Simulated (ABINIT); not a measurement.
# ABINIT run on Au (Fm-3m, 1 atom in the cell): self-consistent single point

Level of theory: PBEsol, norm-conserving pseudopotentials (PseudoDojo nc-sr-04 PBEsol standard) (plane waves; ABINIT 10.0.3).

Input as run:

```
# Au, PseudoDojo nc-sr-04 PBEsol standard
pp_dirpath "./"
pseudos "Au.upf"
acell 5.4354961268 5.4354961268 5.4354961268
rprim
        -0.0000000000    0.7071067812    0.7071067812
         0.7071067812   -0.0000000000    0.7071067812
         0.7071067812    0.7071067812   -0.0000000000
natom 1
ntypat 1
znucl 79
typat 1
xred    0.0000000000    0.0000000000    0.0000000000
ecut 38
ixc -116133
occopt 3
tsmear 0.00367493
nband 15
kptopt 1
ngkpt 8 8 8
nshiftk 1
shiftk 0 0 0
nstep 100
tolvrs 1.0e-10
prtwf 0
prtden 0
enunit 1
```

The program printed (abridged):

```
 Symmetries : space group Fm -3 m (#225); Bravais cF (face-center cubic)

 -outvars: echo values of preprocessed input variables --------
            acell      5.4354961268E+00  5.4354961268E+00  5.4354961268E+00 Bohr
             ecut      3.80000000E+01 Hartree
           enunit           1
              ixc     -116133
         kptrlatt        8    0    0      0    8    0      0    0    8
          kptrlen      4.34839690E+01
            natom           1
            nband          15
            ngfft          32      32      32
             nkpt          29
            nstep         100
             nsym          48
           ntypat           1
           occopt           3
            rprim     -0.0000000000E+00  7.0710678120E-01  7.0710678120E-01
                       7.0710678120E-01 -0.0000000000E+00  7.0710678120E-01
                       7.0710678120E-01  7.0710678120E-01 -0.0000000000E+00
          spgroup         225
           tolvrs      1.00000000E-10
           tsmear      3.67493000E-03 Hartree
            typat      1
            znucl       79.00000

== DATASET  1 ==================================================================

 Real(R)+Recip(G) space primitive vectors, cartesian coordinates (Bohr,Bohr^-1):
 R(1)=  0.0000000  3.8434762  3.8434762  G(1)= -0.1300906  0.1300906  0.1300906
 R(2)=  3.8434762  0.0000000  3.8434762  G(2)=  0.1300906 -0.1300906  0.1300906
 R(3)=  3.8434762  3.8434762  0.0000000  G(3)=  0.1300906  0.1300906 -0.1300906
 Unit cell volume ucvol=  1.1355404E+02 bohr^3
 Angles (23,13,12)=  6.00000000E+01  6.00000000E+01  6.00000000E+01 degrees

 getcut: wavevector=  0.0000  0.0000  0.0000  ngfft=  32  32  32
         ecut(hartree)=     38.000   => boxcut(ratio)=   2.12155

12 -116133 3 -1 1340                          pspcod,pspxc,lmax,lloc,mmax
     nproj     2     2     2     1

   6.12173466E+02                                ecore*ucvol(ha*bohr**3)

_setup2: Arith. and geom. avg. npw (full set) are    1270.682    1270.659

--- !BeginCycle
solver: {iscf: 7, nstep: 100, nline: 4, wfoptalg: 0, }
tolerances: {tolvrs: 1.00E-10, }
...

     iter   Etot(hartree)      deltaE(h)  residm     vres2
 ETOT  1  -147.37259593061    -1.474E+02 1.203E-01 7.545E+01
 ETOT  2  -147.40807232375    -3.548E-02 3.217E-03 5.519E+01
 ETOT  3  -147.42097713073    -1.290E-02 1.871E-03 1.826E-02
 ETOT  4  -147.42098253549    -5.405E-06 6.244E-04 2.095E-04
 ETOT  5  -147.42098255073    -1.524E-08 1.536E-04 9.172E-06
 ETOT  6  -147.42098255229    -1.562E-09 1.165E-04 5.518E-09
 ETOT  7  -147.42098255229     1.364E-12 2.764E-05 3.292E-11

 At SCF step    7       vres2   =  3.29E-11 < tolvrs=  1.00E-10 =>converged.

 Cartesian components of stress tensor (hartree/bohr^3)
  sigma(1 1)= -8.61293991E-05  sigma(3 2)=  0.00000000E+00
  sigma(2 2)= -8.61293991E-05  sigma(3 1)=  0.00000000E+00
  sigma(3 3)= -8.61293991E-05  sigma(2 1)=  0.00000000E+00

 ----iterations are completed or convergence reached----

 reduced coordinates (array xred) for    1 atoms
       0.000000000000      0.000000000000      0.000000000000
 cartesian forces (eV/Angstrom) at end:
    1     -0.00000000000000    -0.00000000000000    -0.00000000000000
 frms,max,avg= 0.0000000E+00 0.0000000E+00   0.000E+00  0.000E+00  0.000E+00 e/A
 length scales=  5.435496126800  5.435496126800  5.435496126800 bohr
              =  2.876340667682  2.876340667682  2.876340667682 angstroms
 Fermi (or HOMO) energy (eV) =  13.12501   Average Vxc (eV)= -13.93419
 Eigenvalues (   eV  ) for nkpt=  29  k points:
 kpt#   1, nband= 15, wtk=  0.00195, kpt=  0.0000  0.0000  0.0000 (reduced coord)
 -92.55410  -43.75324  -43.75324  -43.75324    3.06187    8.39074    8.39074    8.39074
   9.96048    9.96048   27.54149   31.60499   31.60499   31.60499   36.56466
 prteigrs : prtvol=0 or 1, do not print more k-points.

--- !EnergyTerms
comment             : Components of total free energy in Hartree
kinetic             :  4.25317633913493E+01
hartree             :  2.57611653393545E+01
xc                  : -2.51371409723033E+01
Ewald energy        : -1.07658740119283E+02
psp_core            :  5.39103222344751E+00
local_psp           : -9.07061464857044E+01
non_local_psp       :  2.39778426499025E+00
internal            : -1.47420282358149E+02
'-kT*entropy'       : -7.00194143170826E-04
total_energy        : -1.47420982552292E+02
total_energy_eV     : -4.01152894524879E+03
band_energy         : -1.28959693430781E+01
...

-Cartesian components of stress tensor (GPa)         [Pressure=  2.5340E+00 GPa]
- sigma(1 1)= -2.53401398E+00  sigma(3 2)=  0.00000000E+00
- sigma(2 2)= -2.53401398E+00  sigma(3 1)=  0.00000000E+00
- sigma(3 3)= -2.53401398E+00  sigma(2 1)=  0.00000000E+00

 Calculation completed.
```

The run converged in 7 iterations.

The starting cell has typed, rounded lattice constants, without a prior relaxation at this level. Its lattice was rescaled by up to half a per cent.
